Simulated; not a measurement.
# PtAs2 with two functionals

Take PtAs2 (space group Pa-3, No. 205; a = 6.058 Å) as the base.

(Cell as relaxed with PBE.)

Levels (PAW): PBE (420 eV, no spin-orbit coupling); PBEsol (420 eV, no spin-orbit coupling).

Each level relaxes its own structure.

```
quantity                     PBE  PBEsol
-------------------  -----------  ------
volume per atom         18.53 Å³     ___
lattice parameter a  11.449 bohr     ___
```

Task: Given the PBE results, estimate those of PBEsol.

Result: 
- volume per atom, PBEsol: 17.82 Å³
- lattice parameter a, PBEsol: 11.301 bohr

PBE's volume per atom lies 0.71 Å³ above PBEsol's (4.0 %); PBE's lattice parameter a lies 0.1474 bohr above PBEsol's (1.3 %). Neither level is exact; PBEsol is the comparison here, not a measurement.

Whether these cells are dynamically stable was not tested.
